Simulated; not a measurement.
Base system: CdO in the rock salt structure (space group Fm-3m, No. 225; a = 4.7060 Å).

Level of theory: r2SCAN, no spin-orbit coupling.

Base values:

| Quantity | Value |
|---|---|
| Lattice parameter a | 4.706 Å |

The change: cell and atoms relaxed at a pressure of 15 GPa.

Question: Predict the new lattice parameter a.

Answer: The lattice parameter a falls by 0.128 Å to 4.578 Å.

Load acts through the strain it causes; cell and atoms are relaxed under it. Stability against distortions was not tested. No other phases were tried under pressure.
